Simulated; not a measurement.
**Response to strain in ZrC**

Consider ZrC in the rock salt structure (space group Fm-3m, No. 225; a = 4.709 Å; relaxed with 0.1 eV smearing). Axes: x, y, z lie along the cube axes.

Strains are applied to the cell and any free atomic positions relax; under biaxial strain the out-of-plane vector relaxes too.

Computed with PBE (PAW, no SOC).

Candidates:
(a) biaxial strain +3.00 %, plane normal [001], relaxed out of plane
(b) biaxial strain +0.50 %, plane normal [001], relaxed out of plane
(c) biaxial strain −1.50 %, plane normal [001], relaxed out of plane
(d) biaxial strain +2.50 %, plane normal [001], relaxed out of plane

Problem. Order them by out-of-plane strain, lowest first.

Solution. (a) biaxial strain +3.00 %, plane normal [001], relaxed out of plane (-1.28 %), (d) biaxial strain +2.50 %, plane normal [001], relaxed out of plane (-1.08 %), (b) biaxial strain +0.50 %, plane normal [001], relaxed out of plane (-0.22 %), (c) biaxial strain −1.50 %, plane normal [001], relaxed out of plane (+0.70 %)

No phonon test of stability was made. All final runs are without spin polarisation.
